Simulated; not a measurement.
## 1T (CdI2-type) MgBr2

These are r²SCAN (PAW) values and carry that method's errors.

Run with plane-wave cutoff 500 eV, 12×12×6 k mesh (along the axes of the cell as run), gaussian smearing 0.02 eV, scalar-relativistic PAW data made under PBE.

Cell (relaxed at this level):

Space group P-3m1 (No. 164); a = 3.8522 Å, b = 3.8522 Å, c = 6.5305 Å, α = 90.00°, β = 90.00°, γ = 120.00°

```csv
atom,site,symmetry,x,y,z
Mg,1a,-3m.,0.0000,0.0000,0.0000
Br,2d,3m.,0.3333,0.6667,0.2292
```

```
Item                                   Result
------------------------------  -------------
volume per atom                 27.98 Å³/atom
equilibrium lattice constant a        3.852 Å
lattice parameter c                   6.531 Å
```

Note: the cell comes from a level without a dispersion term, which matters for the spacing of layers, chains or molecules; the volume lies 7 % above that of the published cell; the cell has widely spaced layers and the level no dispersion term, so their spacing and the moduli can rest on weak binding.

The computed numbers hold no vibrational or temperature effects.

The program is an electronic-structure code.
